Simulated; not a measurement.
Consider Zn vacancy in spinel ZnGa2O4, charge state -2. The step: a nearby Zn atom hops onto the vacant site; the atom moves 3.60 Å along (-0.25, -0.25, -0.25) of the unit cell; the moving atom starts with neighbours 3 O at 1.99, O at 2.02 Å and ends with 3 O at 1.99, O at 2.02 Å. DFT values are from the program (plane-wave PAW, 420 eV unless said) in a cell of 56 host sites, spin-restricted, static, with no finite-size correction. The charge state is imposed; whether it is stable for some Fermi level was not computed. Forms of the defect that were not tried may lie lower. For the PBE band: the saddle point's order was not checked, and it lies on a symmetry element of the cell, where a band can be held.

```json
[
 {"Level": "CHGNet universal potential (has no charge state), its own band", "Forward barrier (eV)": "0.65", "Cost of the band or of the saddle's single point": "-"},
 {"Level": "PBE, the Γ point alone, band relaxed", "Forward barrier (eV)": "0.72", "Cost of the band or of the saddle's single point": "around 7 core-minutes (rough)"},
 {"Level": "PBE, a 2×2×2 k-point mesh shifted by half a step, same geometries", "Forward barrier (eV)": "0.73", "Cost of the band or of the saddle's single point": "roughly 2.1 core-minutes"},
 {"Level": "r2SCAN at 500 eV, the Γ point alone, same geometries", "Forward barrier (eV)": "0.71", "Cost of the band or of the saddle's single point": "about 60 core-seconds (a rough figure)"}
]
```

The program is a quantum-chemistry and plane-wave code.
